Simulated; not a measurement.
```
CeO2
1.0
    3.78886     0.00000     0.00000
    0.00000     5.35826     0.00000
    1.89443     2.67913     1.97164
Ce O
1 2
Direct
  0.00000   0.00000   0.00000
  0.50000   0.74889   0.00000
  0.50000   0.25111   0.00000
```

No spin polarisation.

Level of theory: PBE, no spin-orbit coupling. Settings: 10×10×10 k-points, 0.05 eV Fermi–Dirac smearing.

**Question.** What is the computed band gap?

**Answer.** 1.91 eV.

**Question.** Estimate the gap character.

**Answer.** Indirect, Σ₀–Γ (38 % along) → S.

The cells carry an imposed strain or load. No phonon test of stability was made. All final runs are without spin polarisation. The cell was made from CeO2 in the fluorite structure (space group Fm-3m, No. 225) by this change: biaxial strain −1.94 %, plane normal [110], relaxed out of plane.
